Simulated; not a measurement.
```
Al16Mo3S3Se3
1.0
    5.57224     0.00000     0.00000
   -2.78612     4.82570     0.00000
    0.00000     0.00000    31.11300
S Mo Se Al
3 3 3 16
Direct
  0.33354   0.00004   0.29285
  0.66649   0.66646   0.29285
  0.99996   0.33351   0.29285
  0.33322   0.33329   0.34208
  0.66671   0.99993   0.34208
  0.00007   0.66678   0.34208
  0.33435   0.99981   0.39756
  0.66546   0.66565   0.39756
  0.00019   0.33454   0.39756
  0.00000   0.00000   0.48712
  0.00020   0.49922   0.48577
  0.49902   0.99980   0.48577
  0.50078   0.50098   0.48577
  0.16686   0.33412   0.56043
  0.16725   0.83314   0.56043
  0.66667   0.33333   0.56055
  0.66588   0.83275   0.56043
  0.33333   0.16667   0.63301
  0.33333   0.66667   0.63315
  0.83333   0.16667   0.63301
  0.83333   0.66667   0.63301
  0.00000   0.00000   0.70728
  0.00000   0.50000   0.70746
  0.50000   0.00000   0.70746
  0.50000   0.50000   0.70746
```

Method: PBE+D3(BJ) (plane waves to 420 eV, PAW). Scalar-relativistic, without spin–orbit coupling; the runs are not spin-polarised. Its k-point mesh 9×9×1, Fermi–Dirac width 0.05 eV. A dipole correction is on.

Q: Name the layers and their stacking, and give its binding and band alignment.

A: Al-slab (2×2) on MoSSe (√3×√3), started at parallel, no shift (MoSSe trigonal-prismatic (1H); layers strained to one cell); the local minimum reached from a spacing of 2.9 Å, and another start can end elsewhere.
step of the vacuum level across the stack (top less bottom): -1.04 eV
in-plane strain of Al-slab against the same thin slab relaxed alone: +1.0 %
interaction energy of the frozen layers: -44.7 meV/Å²
interaction energy without the D3 term at this geometry: +0.8 meV/Å²
work functions of the lower and upper faces: 4.81 and 3.76 eV
electron and hole barriers of MoSSe, by shifting the isolated sheet's edges rigidly with the potential inside it: 0.44 and 1.23 eV
work function of the free Al-slab face: 4.06 eV
electron barrier by the Schottky–Mott rule, from the layers frozen as in the stack: 0.51 eV
